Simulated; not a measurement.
Terminations of the (111) surface of fcc Au, measured from the surface 'clean 1x1'. Atoms come from or go to: Au: fcc Au, Cu: fcc Cu, Ga: alpha gallium, Ge: germanium, Ir: fcc Ir, Pd: fcc Pd, Pt: fcc Pt, Re: hcp Re, Ti: hcp Ti, V: bcc V. ΔE is the energy of forming the row's surface from that one (negative: more stable at these reservoirs); the vacuum level's shift is aligned on the shared bottom. No zero-point or thermal terms. These are constructed structures in small cells; real faces may alloy, dewet or reconstruct in larger ones, and not all known structures of the face are among them. Slabs of about 12 Å with all that they carry, Fermi-Dirac smearing of 0.1 eV. Bottom of the slabs: a bare face, its two planes held. Relaxed from the named starts with such symmetry as they have, on meshes of like density; energies extrapolated to zero smearing; no spin-orbit coupling, no U. Spin-polarised runs, if any, are marked in brackets, and their order is one that fits the cell; the others ran without spin. A dash marks a value that is undefined for that row (no clear gap, or no work function of a gapped slab) or was not read reliably on its mesh.

The numbers are results of PBE (plane waves to 420 eV, PAW), not measurements.

```csv
surface,atoms added per 1x1,ΔE per 1x1 (eV),shift of the vacuum level (eV),work function (eV)
a pseudomorphic layer of Pd in the host's stacking,+1 Pd,0.25,-0.01,5.16
a pseudomorphic layer of Ga in the other hollow,+1 Ga,-0.26,-0.88,4.31
a pseudomorphic layer of Ir in the host's stacking,+1 Ir,?,0.63,5.80
a layer of Ti in place of the second plane,"-1 Au, +1 Ti",?,-0.93,4.23
"(√3x√3)R30° surface alloy, Ge on one Au site of the top plane","-0.333 Au, +0.333 Ge",-0.02,-0.23,4.93
a layer of Pt in place of the second plane,"-1 Au, +1 Pt",0.18,0.08,5.25
a pseudomorphic layer of Pt in the other hollow,+1 Pt,0.49,0.59,5.76
a layer of Cu in place of the third plane,"-1 Au, +1 Cu",0.00,0.00,5.22
top plane shifted to the other hollow,none,0.01,0.01,5.21
clean 1x1,none,0.00,0.00,5.20
"a layer of V in place of the second plane [spin, 0.6 μB a cell]","-1 Au, +1 V",0.35,-0.79,4.38
a pseudomorphic layer of Re in the other hollow,+1 Re,2.16,0.42,5.60
```

### Question
Some entries are withheld; supply them.

### Answer

- a pseudomorphic layer of Ir in the host's stacking, ΔE per 1x1 (eV): 1.55
- a layer of Ti in place of the second plane, ΔE per 1x1 (eV): -0.62
